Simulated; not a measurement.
# A computed series for KBr: response to strain

Start from KBr in the rock salt structure (space group Fm-3m, No. 225; a = 6.549 Å). Axes: x, y, z lie along the cube axes.

Strains are applied to the cell and any free atomic positions relax.

Level of theory: DFT with PBEsol, PAW potentials and a 420 eV plane-wave cutoff, spin-orbit coupling left out.

Notes on the quantities. energy relative to the base: free energy F; pressure: mean of the normal stresses, compression positive.

```tsv
case	band gap	electron mass	shortest interatomic distance	energy relative to the base	pressure
base	4.34 eV	0.37 mₑ (at Γ)	3.275 Å	0 meV/atom	0.01 GPa
uniaxial strain ε_zz = −3.00 %	4.40 eV	0.38 mₑ along z, 0.36 mₑ across (at Γ)	3.176 Å	+4.3 meV/atom	?
uniaxial strain ε_zz = −2.00 %	4.38 eV	–	3.209 Å	?	0.36 GPa
uniaxial strain ε_zz = −1.50 %	4.37 eV	0.37 mₑ (at Γ)	3.225 Å	+1.0 meV/atom	0.26 GPa
uniaxial strain ε_zz = −1.00 %	4.36 eV	0.37 mₑ (at Γ)	3.242 Å	+0.4 meV/atom	0.17 GPa
uniaxial strain ε_zz = −0.50 %	4.35 eV	0.37 mₑ (at Γ)	3.258 Å	+0.1 meV/atom	0.09 GPa
uniaxial strain ε_zz = +1.00 %	4.31 eV	0.37 mₑ (at Γ)	3.275 Å	+0.4 meV/atom	-0.14 GPa
uniaxial strain ε_zz = +1.50 %	4.30 eV	0.37 mₑ (at Γ)	3.275 Å	+0.8 meV/atom	-0.20 GPa
uniaxial strain ε_zz = +2.50 %	4.27 eV	–	3.275 Å	+2.2 meV/atom	-0.32 GPa
uniaxial strain ε_zz = +3.00 %	4.26 eV	0.36 mₑ along z, 0.38 mₑ across (at Γ)	3.275 Å	?	-0.38 GPa
```

Complete the table.


- uniaxial strain ε_zz = −3.00 %, pressure: 0.57 GPa
- uniaxial strain ε_zz = −2.00 %, energy relative to the base: +1.8 meV/atom
- uniaxial strain ε_zz = +3.00 %, energy relative to the base: +3.1 meV/atom

Masses are band curvatures over ±0.01 Å⁻¹ around the edge. Whether these cells are dynamically stable was not tested.
